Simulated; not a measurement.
Consider a (001) superlattice of 6 layers of MgSe and 6 of CaS (both in the rock salt type), in-plane lattice that of BaO; the cell holds Mg6Se6Ca6S6.

These are PBE (plane waves to 420 eV, PAW) values and carry that method's errors. Scalar-relativistic, without spin–orbit coupling; PBE gaps are too small against experiment. Its k-point mesh 6×6×1, Fermi–Dirac width 0.01 eV.

Question: Predict its period and gap.

Answer: The period is 33.71 Å. The in-plane lattice vector is 3.941 Å and the strain of bulk MgSe held on this lattice, in plane and along the normal is +1.20 %, then -0.70 %. The strain of bulk CaS held on this lattice, in plane and along the normal is -2.42 %, then +0.97 %, the PBE gap of the superlattice over the mesh and listed points off it comes out as 1.59 eV and the band offsets comes out as not given, since the middle of a layer isn't like its bulk (the averaged potential bends, or planes rumple or pair).
